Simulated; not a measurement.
Start of a relaxation of PtS2 on CaF2-ML (PtS2 octahedral (1T); CaF2-ML a predicted or substrate-bound sheet, here free; layers strained to one cell):

```xyz
6
Lattice="3.5918 0.0000 0.0000 -1.7959 3.1106 0.0000 0.0000 0.0000 25.4600" Properties=species:S:1:pos:R:3 pbc="T T T"
F      1.7959     1.0369     9.0000
Ca     0.0000     0.0000     9.9500
F      0.0000     2.0737    10.9000
S      0.0000     0.0000    14.0000
Pt     0.0000     2.0737    15.2300
S      1.7959     1.0369    16.4600
```

Level of theory: PBE+D3(BJ) (plane waves to 420 eV, PAW). Scalar-relativistic, without spin–orbit coupling. Its k-point mesh 9×9×1, Fermi–Dirac width 0.01 eV. A dipole correction is on.

Held fixed: the whole cell; free forces relaxed under 0.012 eV/Å.

**Question.** What does it relax into, and how much energy is released?

**Answer.** The energy falls by 0.049 eV, and the end has space group P3m1, which the start had and the run cannot lower; the largest move of an atom within the cell is 0.302 Å (S6).

```xyz
6
Lattice="3.5918 0.0000 0.0000 -1.7959 3.1106 0.0000 0.0000 0.0000 25.4600" Properties=species:S:1:pos:R:3 pbc="T T T"
F      1.7959     1.0369     9.2761
Ca     0.0000     0.0000    10.2383
F      0.0000     2.0737    11.1836
S      0.0000     0.0000    13.7403
Pt     0.0000     2.0737    14.9437
S      1.7959     1.0369    16.1579
```
